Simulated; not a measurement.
**Al_In in metastable zinc-blende InN**

All values below come from PBE, PAW (plane waves to 420 eV). Set-up: 64-site cell; 2×2×2 shifted k-points; start: the In site; no spin–orbit coupling; not converged in cell size.

Neighbours after relaxation, in Å: of the Al atom: N 1.96, N 1.96, N 1.96, N 1.96.

| charge | moment (μB) | largest move off a lattice site (Å) |
|---|---|---|
| 0 | not spin-polarised | 0.23 |
